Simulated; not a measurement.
Structures of equal composition on the (100) surface of rock-salt TiN: C on all N sites of the second plane; C on all N sites of the top plane. The slabs share one bottom face, and each structure is named by its start. These are constructed structures in small cells; real faces may alloy, dewet or reconstruct in larger ones, and not all known structures of the face are among them. Slabs of about 13 Å with all that they carry, Fermi-Dirac smearing of 0.1 eV. Bottom of the slabs: a bare face, its two planes held. Relaxed from the named starts with such symmetry as they have, on meshes of like density; energies extrapolated to zero smearing; no spin-orbit coupling, no U. Spin-polarised runs, if any, are marked in brackets, and their order is one that fits the cell; the others ran without spin.

Host crystal: rock-salt TiN, a metal or without a clear band gap (PBE).

Computed with PBE (plane waves to 420 eV, PAW).

Task: Put the candidates in order of energy per 1x1 cell, lowest first, for PBE.

Result: C on all N sites of the second plane (0.000 eV), C on all N sites of the top plane (0.415 eV)
